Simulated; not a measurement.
## Response to strain in CaO

The parent structure is CaO in the rock salt structure (space group Fm-3m, No. 225; a = 4.831 Å). Axes: x, y, z lie along the cube axes.

Strains are applied to the cell and any free atomic positions relax; under biaxial strain the out-of-plane vector relaxes too.

Method: PBE, PAW, 420 eV (scalar-relativistic without spin-orbit coupling).

```tsv
biaxial strain, plane normal [111], relaxed out of plane (%)	out-of-plane strain (%)
0	0.00
0.42	-0.22
0.83	?
1.25	-0.66
1.67	-0.89
2.08	-1.10
2.5	-1.33
```

Problem. Fit ε⊥ = −νε + γε² (strains in %) to the rows shown and predict the withheld row.

Solution. Least squares on the printed values gives ν = 0.53 (the biaxial Poisson response) and γ = -0.002 (largest residual 0.01 %); this predicts -0.44 %, and the run gives -0.44 %, in agreement.

Whether these cells are dynamically stable was not tested.
